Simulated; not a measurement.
H on the 1x1 (110) surface of bcc W, one in a 1x1 cell, started at the site 'bridge W-W (span 2.8 Å)'

These are PBE (plane waves to 420 eV, PAW) values and carry that method's errors.

Set-up: 5 atoms, 6.6 Å thick at the start under the adsorbate (thin: gaps and levels are the slab's own); mesh 12x12x1; 0.1 eV smearing; dipole correction on; 2 atoms held, the rest relaxed; held to the start's symmetry, so lower structures may exist; no spin, no spin-orbit, no U, no dispersion correction. At the end it is bonded to 2 W. In PBE this state lies 0.05 eV over the lowest of the starts that converged ('hollow W-W-W').

The adsorption energy against ½ H2(g) is -0.68 eV and the work function of the top face is 4.95 eV. The change of the work function is 0.13 eV and the change of the step from the bottom to the top vacuum level, against the clean slab is 0.17 eV. The energy released by relaxation is 0.047 eV and the height of the binding atom over the mean of the host atoms within 0.3 Å of the top one is 1.308 Å. The nearest host atoms of the binding atom is W at 1.90 Å, W at 3.78 Å, W at 5.94 Å and the largest move of a host atom comes out as 0.03 Å. The cost comes out as roughly 3.0 core-minutes.

A negative adsorption energy means that the adsorbate is more stable on the surface than in its reference.
